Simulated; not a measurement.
Starting structure for a constructed model of the (100) surface of silicon, top plane replaced by Al dimers, 2x1 (bottom of the slab: dihydride, held).

```
CELL_PARAMETERS angstrom
      7.73575     0.00000     0.00000
      0.00000     3.86787     0.00000
      0.00000     0.00000    27.00000
ATOMIC_POSITIONS crystal
  Si 0.25000 0.00000 0.33742
  Si 0.75000 0.00000 0.33742
  Si 0.25000 0.50000 0.38807
  Si 0.75000 0.50000 0.38807
  Si 0.00000 0.50000 0.43871
  Si 0.50000 0.50000 0.43871
  Si 0.00000 0.00000 0.48936
  Si 0.50000 0.00000 0.48936
  Si 0.25000 0.00000 0.54001
  Si 0.75000 0.00000 0.54001
  Si 0.25000 0.50000 0.59066
  Si 0.75000 0.50000 0.59066
  Si 0.00000 0.50000 0.64131
  Si 0.50000 0.50000 0.64131
  Al 0.08733 0.00000 0.69767
  Al 0.41267 0.00000 0.67322
  H  0.39698 0.00000 0.30233
  H  0.10302 0.00000 0.30233
  H  0.89698 0.00000 0.30233
  H  0.60302 0.00000 0.30233
```

Method: PBE (plane waves to 420 eV, PAW).

Slab: 20 atoms, 10.7 Å thick at the start with caps and adatoms (thin: gaps and levels are the slab's own); k 4x7x1, smearing 0.025 eV, dipole-corrected; 8 atoms held, the rest relaxed; start symmetry kept, larger cells not searched; no spin (no spin-polarised run to compare, though such a face may carry moments), no spin-orbit, no U. Held atoms (counted from 1): 1, 2, 3, 4, 17, 18, 19, 20.

Which atoms move most when this structure relaxes, how far, and what energy is gained?

the energy falls by 0.56 eV. It is one candidate, not shown to be the stable structure of the face. Moves over a fifth of the largest (Å, atoms counted from 1):

```
atom     Δx    Δy     Δz
----  -----  ----  -----
Al15   0.00  0.00  -0.44
Al16   0.00  0.00   0.21
Si13  -0.13  0.00   0.00
Si14   0.13  0.00   0.00
Si12   0.00  0.00  -0.09
```

Path of the relaxation:

```csv
step,E − E_final (eV),largest force component (eV/Å)
1,0.564,1.858
2,0.118,0.581
3,0.008,0.175
4,0.001,0.072
5,0.000,0.016
6,0.000,0.016
```
